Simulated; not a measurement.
The reference is Hf in the hcp (Mg type) structure (space group P6_3/mmc, No. 194; a = 3.1581 Å, c = 5.0045 Å; relaxed with 0.1 eV smearing). Axes: x lies along a and z along c of the hexagonal cell.

All numbers come from Kohn–Sham DFT with the PBEsol functional, run with PAW and 420 eV plane waves, no SOC.

Strains are applied to the cell and any free atomic positions relax.

One change was made to it. Results:

| quantity | base | after |
|---|---|---|
| energy relative to the base (free energy F) | 0 meV/atom | +1.4 meV/atom |
| pressure (mean of the normal stresses, compression positive) | 0.0 GPa | 1.2 GPa |
| shortest interatomic distance | 3.096 Å | 3.076 Å |

Problem. Which change produced these results?
(A) uniaxial strain ε_zz = −1.50 %
(B) uniaxial strain ε_zz = −1.00 %
(C) uniaxial strain ε_zz = +2.50 %
(D) uniaxial strain ε_zz = −2.50 %
(E) uniaxial strain ε_zz = −0.50 %

Solution. B, uniaxial strain ε_zz = −1.00 %. For comparison, the pressure in the other runs: uniaxial strain ε_zz = +2.50 % gives -2.7 GPa; uniaxial strain ε_zz = −2.50 % gives 3.1 GPa; uniaxial strain ε_zz = −0.50 % gives 0.6 GPa; uniaxial strain ε_zz = −1.50 % gives 1.8 GPa.

No phonon test of stability was made. All final runs are without spin polarisation.
